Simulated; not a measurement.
Consider a 16-atom cell of (Ga,Tl)Sb started in the zinc blende structure, site fractions Ga 0.875, Tl 0.125, short-range order -0.14 among the nearest mixed sites of the first mixed sublattice (0 is random, a negative value favours unlike neighbours), space group F-43m at the end, an ordered arrangement that its symmetry holds. Its start:

```xyz
16
Lattice="0.0000 6.2801 6.2801 6.2801 0.0000 6.2801 6.2801 6.2801 0.0000" Properties=species:S:1:pos:R:3 pbc="T T T"
Ga     0.0000     0.0000     0.0000
Ga     3.1400     3.1401     0.0111
Ga     3.1401     0.0111     3.1401
Ga     6.2690     3.1401     3.1401
Ga     0.0111     3.1401     3.1401
Ga     3.1401     6.2690     3.1401
Ga     3.1400     3.1401     6.2690
Tl     6.2801     6.2801     6.2801
Sb     1.5677     1.5677     1.5677
Sb     4.7124     4.7124     1.5677
Sb     4.7124     1.5677     4.7124
Sb     7.9242     4.6360     4.6360
Sb     1.5677     4.7124     4.7124
Sb     4.6360     7.9242     4.6360
Sb     4.6360     4.6360     7.9242
Sb     7.9242     7.9242     7.9242
```

Level of theory: PBE (plane waves to 420 eV, PAW). No spin–orbit coupling; with elements this heavy it can move edges by tenths of an eV. Its k-point mesh 4×4×4, Fermi–Dirac width 0.01 eV.

Problem. Predict the alloy's volume, bond lengths and gap.

Solution. 
* **volume per atom**: 31.05 Å³
* **Ga–Sb bonds (within 1.22 times the sum of covalent radii)**: 2.706 Å on average, from 2.687 to 2.721 (28)
* **Sb–Tl bonds (within 1.22 times the sum of covalent radii)**: 2.840 Å on average, from 2.840 to 2.840 (4)
* **PBE gap over the mesh and listed points off it**: closed or nearly so
